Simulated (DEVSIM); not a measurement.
System: Schottky contact on n-type GaP, at 300 K.

| layer (left to right) | material | thickness (μm) | Nd (cm⁻³) | τn (s) | τp (s) |
|---|---|---|---|---|---|
| 1 | GaP | 9.90 | 1.6e16 | 4.6e-7 | 4.6e-7 |
| 2 | GaP | 0.840 | 1.6e18 | 4.6e-7 | 4.6e-7 |

Left contact: Schottky, work function 4.61 eV, emission velocity 2.2e6 cm/s. Right contact: ohmic. Voltage is applied to the left contact. Recombination: SRH at mid-gap, Auger. Mobility is constant in doping.

This is a model device: material constants are rounded textbook-type values typed into the input, and sizes, dopings and lifetimes were drawn at random. Values at 300 K.

```
parameter         GaP
-------------  ------
gap (eV)         2.26
affinity (eV)     3.8
permittivity     11.1
Nc (cm⁻³)      1.8e19
Nv (cm⁻³)      1.9e19
μn (cm²/Vs)       250
μp (cm²/Vs)       150
Cn (cm⁶/s)      1e-30
Cp (cm⁶/s)      1e-30
```

Model (solved in DEVSIM): 1D drift-diffusion, Boltzmann statistics, complete ionisation; no tunnelling, impact ionisation, image-force lowering or self-heating. Metal contacts follow the ideal Schottky-Mott rule: no Fermi-level pinning, no interface dipoles.

Problem. Tabulate band edges, carrier densities and field at -2.0 V on the left contact.

Solution. Energies count from the Fermi level of the right contact; mesh points crowd at the junctions.

```csv
x (μm),Ec (eV),Ev (eV),n (cm⁻³),p (cm⁻³),field (V/cm)
0.000,2.810,0.550,31000,< 1e2,-120000
0.02599,2.516,0.256,33000,< 1e2,-110000
0.07999,1.961,-0.299,38000,< 1e2,-96000
0.1922,1.052,-1.208,56000,< 1e2,-66000
0.5492,0.182,-2.078,1.6e16,< 1e2,-230
1.167,0.182,-2.078,1.6e16,< 1e2,≈ 0
2.450,0.182,-2.078,1.6e16,< 1e2,≈ 0
6.026,0.182,-2.078,1.6e16,< 1e2,≈ 0
8.048,0.182,-2.078,1.6e16,< 1e2,≈ 0
9.021,0.182,-2.078,1.6e16,< 1e2,≈ 0
9.489,0.182,-2.078,1.6e16,< 1e2,≈ 0
9.760,0.181,-2.079,1.6e16,< 1e2,-200
9.845,0.172,-2.088,2.3e16,< 1e2,-3300
9.886,0.137,-2.123,9.1e16,< 1e2,-20000
9.915,0.063,-2.197,1.6e18,< 1e2,-810
9.955,0.063,-2.197,1.6e18,< 1e2,≈ 0
10.04,0.063,-2.197,1.6e18,< 1e2,≈ 0
10.20,0.063,-2.197,1.6e18,< 1e2,≈ 0
10.52,0.063,-2.197,1.6e18,< 1e2,≈ 0
10.64,0.063,-2.197,1.6e18,< 1e2,≈ 0
10.70,0.063,-2.197,1.6e18,< 1e2,≈ 0
10.74,0.063,-2.197,1.6e18,< 1e2,≈ 0
```
